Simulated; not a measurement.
Start from PtSe$_{2}$ in the CdI2 type structure (space group P-3m1, No. 164; a = 3.735 Å, c = 5.207 Å; layered, stacked along the Cartesian z axis; relaxed with 0.1 eV smearing on an 18×18×11 k-mesh, as is the strained cell; c is sensitive to these settings and relaxes to 5.256 Å with 0.05 eV and a coarser mesh). Axes: x lies along a and z along c of the hexagonal cell.

The values are results of r2SCAN+rVV10 (PAW; 500 eV plane waves; no spin-orbit coupling), not measurements.

Before the change:

The shortest interatomic distance is 2.516 Å.

One thing is altered: compressive biaxial strain of 0.20 % in the plane normal to [001], as in epitaxy on a mismatched substrate; the out-of-plane cell vector and the atoms relax.

### Question
What happens to the in-plane stress?

### Answer
The mean in-plane stress (compression positive) is +0.3 GPa.

### Question
What does the calculation give for the shortest interatomic distance after the change?

### Answer
The shortest interatomic distance is nearly the same (2.514 Å, against 2.516 Å before).

Whether these cells are dynamically stable was not tested. All final runs are without spin polarisation.
